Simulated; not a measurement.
Relaxed structure of a cell with a dislocation dipole in Si (diamond structure):

```xyz
96
Lattice="26.797 0.000 0.000 12.840 18.949 -0.967 0.000 0.000 3.868" Properties=species:S:1:pos:R:3 pbc="T T T"
Si     3.392     0.160     1.975
Si     3.390     2.519     1.988
Si     5.621     3.296     1.986
Si     5.598     5.663     1.947
Si     0.047     0.146     0.098
Si    26.842     2.490     0.116
Si     2.266     3.292     0.057
Si    29.039     5.651     0.026
Si     4.466     6.441     0.002
Si    31.203     8.803    -0.089
Si    27.912     6.422     1.958
Si    27.856     8.784     1.872
Si    10.080     0.079     2.132
Si    10.083     2.469     2.079
Si    12.310     3.281     2.138
Si    12.313     5.672     2.085
Si     6.727     0.124     0.052
Si     6.736     2.501     0.058
Si     8.973     3.288     0.124
Si     8.964     5.675     0.064
Si    11.199     6.495     0.122
Si    11.192     8.891     0.056
Si     7.826     6.459     1.976
Si     7.773     8.831     1.877
Si    10.007     9.635     1.934
Si     9.755    11.971     1.609
Si    11.755    12.991     1.116
Si    11.787    15.289     1.186
Si     6.622     9.612    -0.090
Si    33.227    11.969    -0.316
Si     8.628    12.772    -0.352
Si    35.302    15.137    -0.549
Si    10.668    16.034    -0.730
Si    37.440    18.371    -0.758
Si    34.175    15.916     1.378
Si    34.119    18.277     1.292
Si    16.796     0.088     2.270
Si    16.773     2.454     2.231
Si    19.004     3.232     2.229
Si    19.001     5.590     2.242
Si    13.429     0.075     0.285
Si    13.420     2.463     0.225
Si    15.657     3.250     0.291
Si    15.666     5.626     0.297
Si    17.907     6.401     0.316
Si    17.941     8.770     0.381
Si    14.560     6.434     2.228
Si    14.588     8.809     2.289
Si    16.848     9.580     2.331
Si    17.071    11.944     2.583
Si    18.163    12.755     0.667
Si    18.385    15.119     0.919
Si    13.466     9.609     0.359
Si    13.760    11.956     0.672
Si    14.885    12.765    -1.235
Si    15.058    15.136    -0.977
Si    17.293    15.929    -0.999
Si    17.327    18.298    -0.934
Si    14.012    15.989     0.988
Si    14.008    18.333     1.047
Si    23.481     0.169     2.156
Si    23.473     2.508     2.154
Si    25.718     3.242     2.063
Si    25.710     5.582     2.061
Si    20.152     0.100     0.324
Si    20.127     2.458     0.292
Si    22.348     3.261     0.233
Si    22.346     5.605     0.251
Si    24.591     6.328     0.140
Si    24.566     8.665     0.112
Si    21.225     6.366     2.203
Si    21.222     8.710     2.262
Si    23.446     9.410     2.064
Si    23.479    11.708     2.134
Si    25.478    12.728     1.641
Si    25.227    15.064     1.316
Si    20.175     9.564     0.359
Si    20.349    11.934     0.617
Si    21.474    12.744    -1.290
Si    21.768    15.090    -0.977
Si    24.042    15.809    -0.674
Si    24.035    18.204    -0.740
Si    20.646    15.890     0.961
Si    20.674    18.265     1.022
Si    30.069     9.584     1.828
Si    29.920    11.943     1.651
Si    32.111    12.756     1.599
Si    31.962    15.115     1.422
Si    26.730     9.562    -0.069
Si    26.605    11.927    -0.266
Si    28.804    12.731    -0.301
Si    28.611    15.087    -0.528
Si    30.828    15.896    -0.529
Si    30.767    18.259    -0.620
Si    27.460    15.868     1.373
Si    27.408    18.240     1.274
```

k-points: Γ-centred 1×1×6 mesh; occupations: Fermi-Dirac, 0.050 eV; spin polarisation not allowed. Spin-orbit coupling is left out.

**Question.** What energy per length of line does PBE give over the perfect cell, and how are the core atoms bonded?

**Answer.** 
* **energy over the perfect cell per length of line (core and elastic energy of this array, and the fault between the partials)**: 0.453 eV/Å
* **number of neighbours within 2.824 Å**: 3 for 2 atoms, 4 for 94 atoms
* **mean Si-Si distance (least to greatest)**: 2.366 Å (2.298 to 2.433)
* **electronic character of the cell**: bands cross the Fermi level
